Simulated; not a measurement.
## (GaAs)2/(InP)4 zinc blende (111) superlattice on Ge

A (111) superlattice of 2 double layers of GaAs and 4 of InP (both in the zinc blende type), in-plane lattice that of Ge; the cell holds Ga2As2In4P4.

Values marked by level come from PBE (plane waves to 420 eV, PAW); HSE06 (plane waves to 420 eV, PAW). Geometries and values that name no level are of the first. Spin–orbit coupling is left out; PBE gaps are too small against experiment. Its k-point mesh 9×9×2, Fermi–Dirac width 0.01 eV. HSE06 ran on meshes of its own (6×6×1); its edges and gaps are taken over the mesh and over extra points off it, mostly where PBE has its edges.

period: 20.69 Å
in-plane lattice vector: 4.075 Å
strain of bulk GaAs held on this lattice, in plane and along the normal: +0.30 %, then -0.15 %
strain of bulk InP held on this lattice, in plane and along the normal: -3.31 %, then +1.92 %
PBE gap of the superlattice over the mesh and listed points off it: under 0.05 eV, a closing that PBE's small gaps can cause
HSE06 gap of the superlattice over the mesh and listed points off it: 0.68 eV

```yaml
crystal:
  lattice:
    - [4.07496, 0.00000, 0.00000]
    - [-2.03748, 3.52902, 0.00000]
    - [0.00000, 0.00000, 20.69319]
  atoms:
    - { symbol: Ga, position: [0.00000, 0.00000, 0.99484] }
    - { symbol: As, position: [0.00000, 0.00000, 0.11530] }
    - { symbol: Ga, position: [0.33333, 0.66667, 0.15508] }
    - { symbol: As, position: [0.33333, 0.66667, 0.27465] }
    - { symbol: In, position: [0.66667, 0.33333, 0.32632] }
    - { symbol: P, position: [0.66667, 0.33333, 0.45012] }
    - { symbol: In, position: [0.00000, 0.00000, 0.49563] }
    - { symbol: P, position: [0.00000, 0.00000, 0.61972] }
    - { symbol: In, position: [0.33333, 0.66667, 0.66516] }
    - { symbol: P, position: [0.33333, 0.66667, 0.78926] }
    - { symbol: In, position: [0.66667, 0.33333, 0.83476] }
    - { symbol: P, position: [0.66667, 0.33333, 0.95953] }
```
